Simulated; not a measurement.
**BP, response to strain**

The parent structure is BP in the zinc blende structure (space group F-43m, No. 216; a = 4.548 Å). Axes: x, y, z lie along the cube axes.

Strains are applied to the cell and any free atomic positions relax; under biaxial strain the out-of-plane vector relaxes too.

Method: PBE/PAW, spin-orbit coupling left out.

Candidates:
(a) biaxial strain −1.00 %, plane normal [001], relaxed out of plane
(b) strain tensor (xx, yy, zz, yz, xz, xy) = (+0.50, −1.24, −0.36, +1.23, −1.47, +0.27) %
(c) strain tensor (xx, yy, zz, yz, xz, xy) = (−0.35, −0.52, +0.01, +0.29, +0.28, −0.24) %
(d) uniaxial strain ε_xx = −1.91 %
(e) isotropic strain +2.15 %

Notes on the quantities. energy relative to the base: free energy F.

Order them by energy relative to the base, lowest first.

(c) strain tensor (xx, yy, zz, yz, xz, xy) = (−0.35, −0.52, +0.01, +0.29, +0.28, −0.24) % (+1.2 meV/atom), (a) biaxial strain −1.00 %, plane normal [001], relaxed out of plane (+2.9 meV/atom), (d) uniaxial strain ε_xx = −1.91 % (+4.6 meV/atom), (b) strain tensor (xx, yy, zz, yz, xz, xy) = (+0.50, −1.24, −0.36, +1.23, −1.47, +0.27) % (+13 meV/atom), (e) isotropic strain +2.15 % (+23 meV/atom)

Whether these cells are dynamically stable was not tested.
